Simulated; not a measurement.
Tetragonal perovskite PbTiO₃, treated with r²SCAN (plane waves, PAW).

Settings: plane-wave cutoff 600 eV, 6×6×6 k mesh, finite displacements, no spin polarisation, scalar-relativistic PAW data made under PBE.

Cell (measured lattice):

Space group P4mm (No. 99); a = 3.9040 Å, b = 3.9040 Å, c = 4.1520 Å, α = 90.00°, β = 90.00°, γ = 90.00°

```csv
atom,site,symmetry,x,y,z
Ti,1b,4mm,0.5000,0.5000,0.5358
Pb,1a,4mm,0.0000,0.0000,0.9950
O,1b,4mm,0.5000,0.5000,0.1109
O,2c,2mm.,0.0000,0.5000,0.6161
```

Q: What does this level give for the high-frequency dielectric constant (mean over three axes) and static dielectric constant (mean over three axes)?

A: 
* **high-frequency dielectric constant (mean over three axes)**: 6.42
* **static dielectric constant (mean over three axes)**: 93.2

Measured, for comparison: high-frequency dielectric constant 6.25 (temperature not stated, no zero-point or thermal correction, mean; as tabulated in He and Franchini (2017), arXiv:1706.08159). Computed (rounded) less measured: high-frequency dielectric constant +3 %.

Note: the cell isn't this level's own, so it is under some stress, which shifts stiffness and frequencies.

Spin–orbit coupling is not included; it can shift volumes and moduli of such heavy elements.

It cost around 8 core-minutes (rough) of CPU time.
